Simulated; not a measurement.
Substrate model: alpha-Al2O3(0001), fully hydroxylated, (sqrt3 x sqrt3)R30 cell, 3 oxygen layers, lowest OH layer fixed; cell 8.3 x 8.3 Å at 120°; about 4 Å thick over the host's atoms, 18 atoms held. The numbers are results of PBE-D3(BJ) (plane waves to 420 eV, PAW), not measurements. k mesh 1 x 1 x 1. The slab states were run without spin polarisation. No spin-orbit coupling. Slab thickness, cell and mesh are as stated and are not converged limits. Energies are static: no zero-point or thermal part. Each state was relaxed from one prepared geometry.

One InCl3 a cell is brought to alpha-Al2O3(0001). Relaxed result near the molecule:

```
atom     x (Å)  y (Å)  z (Å)
------  ------  -----  -----
O(1)    -1.750  2.756  6.259
O(3)    -3.863  4.267  6.274
O(5)    -1.580  0.020  6.113
O(6)    -1.585  5.393  6.181
O(7)    -4.003  1.402  6.230
O(8)    -6.423  2.795  6.129
Al(9)   -2.411  1.367  5.244
H(48)   -6.303  5.088  7.117
H(49)   -0.776  2.724  6.380
H(51)   -3.518  4.797  7.017
H(53)   -1.536  0.028  7.092
H(54)   -1.521  5.063  7.106
H(55)   -4.615  2.145  6.020
H(56)   -6.328  2.887  7.102
In(a0)  -3.151  2.449  8.153
Cl(a1)  -1.834  4.266  9.053
Cl(a2)  -5.349  3.054  8.964
Cl(a3)  -2.332  0.415  9.074
```

Problem. What is the adsorption energy against the free InCl3 and the slab before, and how much of it is dispersion?

Solution. -1.89 eV (negative: bound); the D3 term gives -0.86 eV of it. Bonds to the surface: O(1)-In(a0) 2.38 Å, O(7)-In(a0) 2.35 Å.

Here InCl3 is the monomer.
